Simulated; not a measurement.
Levels about the gap of amorphous Ga$_{12}$N$_{12}$Te$_{36}$ (60 atoms in a cell of 1605 Å³, 5.79 g/cm³; zone centre alone, so wide bands show as single levels with stretches between that a denser mesh fills), at the geometry that PBE-D3(BJ) relaxed, where it gives 0.0 GPa on a denser mesh. Exact exchange is cut at the faces of this small cell, which leaves a finite-size error. The participation number counts the atoms over which a state spreads; weights are charges in smoothed Voronoi cells. The levels come from a single point, so bond lengths are those of that geometry. Method of the levels: HSE06-D3(BJ), scalar-relativistic without spin-orbit coupling, PAW (unnamed code default set, large-core Te). Sampling: the zone centre alone; Fermi-Dirac width 0.01 eV; collinear spin, started from moments on atoms (the moments died out). The level spacing at the Fermi energy is a value of this cell and mesh and needn't be the band gap. At the zone centre alone, a hybrid can open a spacing that a denser mesh would close.

Preparation: random packing, a CHGNet melt and quench, and a DFT relaxation. N atoms were pushed apart under 1.9 Å during the dynamics, to hinder bonds among them. The hot cell started wider than the set density and was brought back towards it in steps. It is the lowest in DFT energy of 3 quenches. It is a model cell: composition and starting density were chosen by hand, and all elements were melted together. The geometry includes D3(BJ) dispersion. Its density started from a set value of 5.63 and ended at 5.79 g/cm³. The quench (nominally 120 K/ps over its main leg) was far faster than any real one, so the model tends to hold more defects than a real film. One small periodic cell is one sample of the glass; other quenches scatter about these values. Volume and shape were free in the relaxation. On a 2×2×2 Γ-centred mesh force components of up to 0.15 eV/Å stay, since the relaxation ran on one k-point at (1/4, 1/4, 1/4). The cell holds free molecules (1 N2).

| E - E(highest filled), eV | filling | spin | participation number | largest on | weight Te | weight N | weight Ga |
|---|---|---|---|---|---|---|---|
| -0.25 | filled | up | 24.1 | Te, 2 neighbours | 0.90 | 0.06 | 0.04 |
| -0.24 | filled | dn | 16.7 | Te, 3 neighbours | 0.89 | 0.06 | 0.05 |
| -0.24 | filled | up | 16.7 | Te, 3 neighbours | 0.89 | 0.06 | 0.05 |
| -0.19 | filled | dn | 22.8 | Te, 2 neighbours | 0.84 | 0.10 | 0.05 |
| -0.19 | filled | up | 22.8 | Te, 2 neighbours | 0.84 | 0.10 | 0.05 |
| 0.00 | filled | dn | 25.4 | Te, 2 neighbours | 0.87 | 0.09 | 0.05 |
| 0.00 | filled | up | 25.4 | Te, 2 neighbours | 0.87 | 0.09 | 0.05 |
| 0.66 | empty | up | 17.5 | Te, 3 neighbours | 0.91 | 0.03 | 0.06 |
| 0.66 | empty | dn | 17.5 | Te, 3 neighbours | 0.91 | 0.03 | 0.06 |
| 0.83 | empty | up | 16.8 | Te, 3 neighbours | 0.93 | 0.02 | 0.05 |
| 0.83 | empty | dn | 16.8 | Te, 3 neighbours | 0.93 | 0.02 | 0.05 |
| 0.94 | empty | up | 25.5 | Te, 2 neighbours | 0.84 | 0.08 | 0.08 |
| 0.94 | empty | dn | 25.5 | Te, 2 neighbours | 0.84 | 0.08 | 0.08 |
| 1.11 | empty | dn | 20.6 | Te, 3 neighbours | 0.90 | 0.04 | 0.06 |

Most localised among these is the filled level at -0.24 eV, which still spreads over many atoms and is largest on a Te atom, which has 3 neighbours (Ga 2.64 Å, Te 3.01 Å, Te 3.02 Å).
